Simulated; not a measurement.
## A computed series for LaAlO3: pressure series

The parent structure is LaAlO₃ (space group R-3c, No. 167; a = 5.3529 Å, c = 13.0480 Å (hexagonal axes)).

Cell and atoms are relaxed at each pressure, in the ten-atom rhombohedral cell. At 45 and 60 GPa the structure has become the cubic perovskite (Pm-3m).

The values are results of PBEsol, scalar-relativistic without spin-orbit coupling, earlier PAW set, not measurements.

Computed cases, in order: pressure −2 GPa; pressure −1 GPa; 0 GPa (base); pressure 1.8 GPa; pressure 4.2 GPa; pressure 9 GPa; pressure 18 GPa; pressure 30 GPa; pressure 45 GPa; pressure 60 GPa.

**Question.** Between which two neighbouring cases does the gap turn between direct and indirect, as seen in the ten-atom cell?

**Answer.** Between pressure 4.2 GPa (3.90 eV, indirect, F → Γ) and pressure 9 GPa (3.86 eV, direct at Γ). The whole series: pressure −2 GPa: 3.95 eV, indirect, F → Γ; pressure −1 GPa: 3.94 eV, indirect, F → Γ; 0 GPa (base): 3.94 eV, indirect, F → Γ; pressure 1.8 GPa: 3.92 eV, indirect, F → Γ; pressure 4.2 GPa: 3.90 eV, indirect, F → Γ; pressure 9 GPa: 3.86 eV, direct at Γ; pressure 18 GPa: 3.75 eV, direct at Γ; pressure 30 GPa: 3.61 eV, direct at Γ; pressure 45 GPa: 3.58 eV, direct at Γ; pressure 60 GPa: 3.57 eV, direct at Γ.

Load acts through the strain it causes; cell and atoms are relaxed under it. No phonon test of stability was made. No other phases were tried under pressure. Labels are those of the ten-atom rhombohedral cell throughout. In the cubic structure at 45 and 60 GPa this cell is twice the primitive one, and the cubic R point folds onto Γ, so "direct at Γ" there doesn't show a direct gap in the five-atom primitive cell.
